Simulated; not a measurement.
We consider brucite Mg(OH)₂ (model structure), described by PBE (PAW).

Run with plane-wave cutoff 500 eV, 12×12×6 k mesh (along the axes of the cell as run), gaussian smearing 0.02 eV, scalar-relativistic PAW data made under PBE.

Cell (relaxed at this level):

```
MgH2O2
1.0
    1.59529    -2.76313     0.00000
    1.59529     2.76313     0.00000
    0.00000     0.00000     4.83238
Mg H O
1 2 2
Direct
  0.00000   0.00000   0.00000
  0.33333   0.66667   0.41567
  0.66667   0.33333   0.58433
  0.33333   0.66667   0.21533
  0.66667   0.33333   0.78467
```

Task: Give the computed band gap.

Result: 
- band gap: 4.15 eV (on the SCF k mesh)

Static lattice: no zero-point or thermal effects.

The result took about 40 core-seconds (a rough figure).

A model structure was made by putting elements into a prototype or built by hand; here it ended with the formula and space group of a phase in our tables.

The program is a code for electronic structure.
